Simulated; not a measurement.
Base system: Bi2Te3 in the Bi2Te3 type structure (space group R-3m, No. 166; a = 4.3152 Å, c = 29.6191 Å (hexagonal axes)).

One thing is altered: the layers are restacked (one layer a cell, next layer shifted by a/√3 one way, start R-3m; a/√3 is a third of the long diagonal of a hexagonal layer's cell, and shifts in brackets are in units of the in-plane vectors) and relaxed.

Levels (PAW): PBEsol-D3(BJ) (420 eV, no spin-orbit coupling); r2SCAN (500 eV, no SOC); HSE06 (420 eV, spin-orbit coupling left out).

One geometry, relaxed with PBEsol-D3(BJ), under each level:

```tsv
level	band gap
PBEsol-D3(BJ)	0.59 eV
r2SCAN	0.96 eV
HSE06	1.01 eV
```

Single points use the geometry relaxed with PBEsol-D3(BJ). HSE06 gaps are upper bounds (no full band path). Spin-orbit coupling, missing from the scalar runs, can matter with Bi and Te. No phonon test of stability was made.
